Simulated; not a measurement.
Given:

End structure of the (111)A surface of 3C silicon carbide, Si-terminated, Br on every top atom (bottom of the slab: 1 H on 1 bottom site):

```xyz
10
Lattice="3.0971 0.0000 0.0000 -1.5486 2.6822 0.0000 0.0000 0.0000 28.0000" Properties=species:S:1:pos:R:3 pbc="T T T"
C      0.0000     0.0000     9.3007
Si     1.5486     0.8941     9.9329
C      1.5486     0.8941    11.8271
Si     0.0000     1.7881    12.4555
C      0.0000     1.7881    14.3554
Si     0.0000     0.0000    14.9797
C      0.0000     0.0000    16.8869
Si     1.5486     0.8941    17.4987
H      0.0000     0.0000     8.1977
Br     1.5486     0.8941    19.7082
```

Model: 10-atom slab, 11.7 Å thick at the start with caps and adatoms (thin: gaps and levels are the slab's own), 10x10x1 mesh, Fermi-Dirac 0.025 eV, dipole correction, 2 atoms held, the rest relaxed; start symmetry kept, larger cells not searched; no spin (no spin-polarised run to compare, though such a face may carry moments), no spin-orbit, no U. The slab shows no gap on its mesh. It is one candidate, not shown to be the stable structure of the face.

Problem. Give the work function of the top face at the level PBE run with an electronic-structure code.

Solution. 4.03 eV
